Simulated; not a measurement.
# A C vacancy (surface) in a cell of 75 Å² of the (0001) surface of 4H silicon carbide (H on every top atom; a constructed slab, bottom: 1 H on 1 bottom sites)

Host crystal: 4H silicon carbide, with a band gap (PBE, scalar-relativistic without spin-orbit coupling).

Calculation: PBE (plane waves to 420 eV, PAW).

Set-up: 89 atoms, 10.8 Å thick at the start with caps and adatoms (thin: gaps and levels are the slab's own); mesh 3x3x1; 0.01 eV smearing; dipole correction on; 9 atoms held, the rest relaxed; held to the start's symmetry, so lower structures may exist; spin-polarised from one start with parallel moments (other orders not tried), ending with about 2.0 μB a cell, a value that depends on the mesh; orders that need a larger cell were not tried, no spin-orbit, no U. The slab shows no gap over 0.04 eV on its mesh.

| Item | Value |
|---|---|
| formation energy against graphite | 4.80 eV |
| change of the step from the bottom to the top vacuum level, against the clean slab | -0.041 eV |
| energy released by relaxation | 0.15 eV |
| largest move of a host atom | 0.06 Å |
| cost | very roughly 22 core-minutes |
